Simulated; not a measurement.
Start of a relaxation of zinc blende CdSe, (001) cell, strained to CdS -1.0% (CdSe held in this type, which need not be the stable form; held in plane at the lattice of CdS strained by -1 %):

```yaml
crystal:
  lattice:
    - [4.14831, 0.00000, 0.00000]
    - [0.00000, 4.14831, 0.00000]
    - [0.00000, 0.00000, 6.42462]
  atoms:
    - { symbol: Cd, position: [0.00000, 0.00000, 0.00000] }
    - { symbol: Se, position: [0.50000, 0.00000, 0.25000] }
    - { symbol: Cd, position: [0.50000, 0.50000, 0.50000] }
    - { symbol: Se, position: [0.00000, 0.50000, 0.75000] }
```

All values below come from PBE (plane waves to 420 eV, PAW). Scalar-relativistic, without spin–orbit coupling. Its k-point mesh 8×8×5, Fermi–Dirac width 0.01 eV.

Held fixed: cell quantities a, b, angles; free forces relaxed under 0.01 eV/Å.

Problem. What does it relax into, and how much energy is released?

Solution. The energy falls by 0.028 eV, and the end has space group I-4m2, which the start had and the run cannot lower.

```yaml
crystal:
  lattice:
    - [4.14831, 0.00000, 0.00000]
    - [0.00000, 4.14831, 0.00000]
    - [0.00000, 0.00000, 6.63161]
  atoms:
    - { symbol: Cd, position: [0.00000, 0.00000, 0.00000] }
    - { symbol: Se, position: [0.50000, 0.00000, 0.25000] }
    - { symbol: Cd, position: [0.50000, 0.50000, 0.50000] }
    - { symbol: Se, position: [0.00000, 0.50000, 0.75000] }
```
